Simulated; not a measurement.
Take Mg2Sn (space group Fm-3m, No. 225; relaxed with 0.1 eV smearing) as the base.

```xyz
3
Lattice="0.0000 3.4088 3.4088 3.4088 0.0000 3.4088 3.4088 3.4088 0.0000" Properties=species:S:1:pos:R:3 pbc="T T T"
Sn     0.0000     0.0000     0.0000
Mg     1.7044     1.7044     1.7044
Mg     5.1132     5.1132     5.1132
```

Cartesian axes are those of the cell as printed.

Calculations: PBE, without spin-orbit coupling.

Before the change:

```
Quantity                         Value
-----------------------------  -------
Pressure                       0.0 GPa
Shortest interatomic distance  2.952 Å
```

It is then changed as follows: the symmetric strain tensor [-0.0113 -0.0058 -0.0129; -0.0058 0.0055 -0.0120; -0.0129 -0.0120 0.0145]; the atoms relax in the strained cell.

### Question
How does this affect the energy relative to the base, pressure, shortest interatomic distance and largest internal atomic displacement?

### Answer
The energy goes up by 4.7 meV/atom; the pressure (mean of the normal stresses, compression positive) goes from zero to -0.3 GPa; the shortest interatomic distance decreases by 0.030 Å to 2.922 Å; the largest internal atomic displacement is 0.023 Å.

Stability against distortions was not tested.
